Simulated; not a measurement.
We consider SnTe (model structure, started from the alpha GeTe type, R3m, No. 160, 2 atoms in the cell), described by PBE (plane waves, PAW).

Numerical settings: plane-wave cutoff 500 eV, 12×12×12 k mesh, Fermi–Dirac smearing 0.05 eV, scalar-relativistic PAW data made under PBE.

Cell (relaxed at this level):

```cif
data_SnTe
_chemical_formula_sum 'Sn1 Te1'
_space_group_name_H-M_alt 'P 1'
_space_group_IT_number 1
_cell_length_a 4.55498
_cell_length_b 4.55498
_cell_length_c 4.55498
_cell_angle_alpha 59.610
_cell_angle_beta 59.610
_cell_angle_gamma 59.610
loop_
_space_group_symop_operation_xyz
  'x, y, z'
loop_
_atom_site_label
_atom_site_type_symbol
_atom_site_fract_x
_atom_site_fract_y
_atom_site_fract_z
_atom_site_occupancy
Sn1 Sn 0.75669 0.75669 0.75669 1
Te1 Te 0.24331 0.24331 0.24331 1
```

### Question
Estimate the band gap that the calculation returns.

### Answer

- band gap = 0.22 eV (on the SCF k mesh)

Note: the relaxation could raise the start's symmetry but not lower it, so the cell can be a saddle point.

Spin–orbit coupling is not included; with these elements it can move the gap by several tenths of an eV or more.

Static lattice: no zero-point or thermal effects.

A model structure was made by putting elements into a prototype or built by hand; it is no filed structure, need not be a known phase, and can be a saddle point held by its symmetry.
